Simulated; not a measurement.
## ZnS under a change: uniaxial stress, 0.5 GPa tension along x

Consider ZnS in the zinc blende structure (space group F-43m, No. 216; a = 5.4435 Å). Axes: x, y, z lie along the cube axes.

Perturbation: uniaxial stress, 0.5 GPa tension along x, with the cell and atoms free to relax against it.

Level of theory: PBE (PAW; 420 eV plane waves; without spin-orbit coupling), earlier PAW set. Γ-centred 10×10×10 mesh, Fermi–Dirac width 0.05 eV.

```csv
quantity,base,changed,shift
volume per atom,20.16 Å³,20.21 Å³,+0.05 Å³
space group,F-43m (No. 216),I-4m2 (No. 119),–
shortest interatomic distance,2.357 Å,2.359 Å,+0.002 Å
energy relative to the base (free energy F),0 meV/atom,+0.3 meV/atom,+0.3 meV/atom
band gap,2.01 eV,1.99 eV,-0.025 eV
gap character,direct at Γ,direct at Γ,–
electron mass,0.17 mₑ (at Γ),0.17 mₑ (at Γ),–
"valence-band top at Γ (three highest levels, from the VBM)","0.00, 0.00, 0.00 eV","0.00, 0.00, -0.04 eV",–
"valley order (the lowest conduction-band minima on the path, energy above the VBM, named in the base's zone)",Γ 2.01 eV; L along ⟨111⟩ 3.26 eV; X along ⟨100⟩ 3.45 eV,Γ 1.99 eV; L along [1-11] 3.24 eV; X along [001] 3.43 eV; X along [100] 3.48 eV,–
"strain response (xx, yy, zz)",–,"(+0.88, −0.32, −0.32) %",–
```

Final structure:

```xyz
2
Lattice="0.0000 2.7132 2.7132 2.7458 0.0000 2.7132 2.7458 2.7132 0.0000" Properties=species:S:1:pos:R:3 pbc="T T T"
S      4.1187     4.0697     4.0697
Zn     0.0000     0.0000     0.0000
```

Effective masses come from finite differences of ±0.01 Å⁻¹. Stability under load was not tested beyond the relaxation. k-point labels follow each cell's own Brillouin zone.
